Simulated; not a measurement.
Consider MoSi2 (space group I4/mmm, No. 139; a = 3.190 Å, c = 7.821 Å).

One thing is altered: a fraction x = 0.25 of the Si sites is given to Pb, ordered in a cell of 6 atoms (starting symmetry Amm2) and fully relaxed.

The other end (x = 1) is MoPb2 (space group I4/mmm, No. 139; a hypothetical phase, not in the database extracts checked): 21.52 Å³/atom, gap zero; this end may not be an ambient phase.

Levels (PAW): PBEsol (420 eV, no spin-orbit coupling); PBEsol+SOC (420 eV, noncollinear with spin-orbit coupling).

The geometry is relaxed with PBEsol.

```
Item              Result
---------------  -------
PBEsol pressure  0.0 GPa
```

Task: How does going to PBEsol+SOC change the pressure?

Result: The pressure goes from zero to -0.3 GPa.

Single points use the geometry relaxed with PBEsol. The spin-orbit shifts are approximate. Each cell is one ordered arrangement of few atoms, which overstates ordering effects compared with a random alloy. Spin-orbit coupling, missing from the scalar runs, can matter with Pb. Whether these cells are dynamically stable was not tested. The runs without spin-orbit coupling are not spin-polarised. MoPb2 has a high density of states at the Fermi level and may be magnetic at this level.
